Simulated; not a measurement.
Ladder of methods for the magnetic moment of L1₀ (CuAu-type) CoPt

Reference value: 1.6 μB (measured, temperature not stated, Co site, our sources range from 1.60 to 1.70; as tabulated in Paudyal et al. (2004), arXiv:cond-mat/0312215).

Problem. What do LDA, PBE, PBEsol-D3(BJ), r²SCAN+rVV10, HSE06 give, and how far is each from the reference?

Solution. 
```json
[
 {"level (code)": "LDA", "value (μB)": "1.75", "cell (Å³/atom)": "12.59", "difference (μB)": "+0.15"},
 {"level (code)": "PBE", "value (μB)": "1.95", "cell (Å³/atom)": "13.52", "difference (μB)": "+0.35"},
 {"level (code)": "PBEsol-D3(BJ)", "value (μB)": "1.82", "cell (Å³/atom)": "12.59", "difference (μB)": "+0.22"},
 {"level (code)": "r²SCAN+rVV10", "value (μB)": "2.19", "cell (Å³/atom)": "13.20", "difference (μB)": "+0.59"},
 {"level (code)": "HSE06", "value (μB)": "2.52", "cell (Å³/atom)": "14.24", "difference (μB)": "+0.92"}
]
```

Closest of the ranked levels: LDA (+0.15 μB). Among them HSE06 (+0.92 μB) misses by most, but its cell relaxed to a much flatter shape (a = 2.84 Å, c = 3.52 Å) than PBE's (a = 2.69 Å, c = 3.73 Å). This may be a different electronic state from the other levels' and not HSE06's ground state, so its moment is no safe measure of the functional. All 5 levels lie above the reference.

Computed moments are spin moments: for ferromagnetic elements the cell's total per atom, else within a sphere about the site; measured ones can hold an orbital part. Other magnetic orders were not compared. Spin-polarised runs: LDA (parallel moments), PBE (parallel moments), PBEsol-D3(BJ) (parallel moments), r²SCAN+rVV10 (parallel moments), HSE06 (parallel moments). Density-functional levels without +SOC have no spin–orbit coupling. Each level is taken at its own relaxed cell. Cutoffs and k meshes differ between the levels. The program's density-functional and Hartree–Fock values are scalar-relativistic unless marked +SOC, with PAW data made under PBE.

Differences are worked out from the printed values.

The program is a first-principles code.
